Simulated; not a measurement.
Start from GaN in the zinc blende structure (space group F-43m, No. 216; a = 4.549 Å). Axes: x, y, z lie along the cube axes.

Method: PBE/PAW, spin-orbit coupling left out, earlier PAW set.

Strains are applied to the cell and any free atomic positions relax.

One change was made to it. Results:

| quantity | base | after |
|---|---|---|
| energy relative to the base (free energy F) | 0 meV/atom | +34 meV/atom |
| valley order (the lowest conduction-band minima on the path, energy above the VBM, named in the base's zone) | Γ 1.54 eV | Γ 1.75 eV; X along [100] 2.96 eV |

Problem. Name the change that was made.
A) uniaxial strain ε_yy = −4.17 %
B) isotropic strain −2.90 %
C) uniaxial strain ε_xx = −5.93 %

Solution. C, uniaxial strain ε_xx = −5.93 %. For comparison, the valley order in the other runs: uniaxial strain ε_yy = −4.17 % gives Γ 1.69 eV; X along [010] 3.07 eV; isotropic strain −2.90 % gives Γ 2.11 eV; X along ⟨100⟩ 3.37 eV.

The levels and masses belong to the bands next to the band gap. Stability against distortions was not tested. This is not the structure that GaN has at room temperature and ambient pressure.
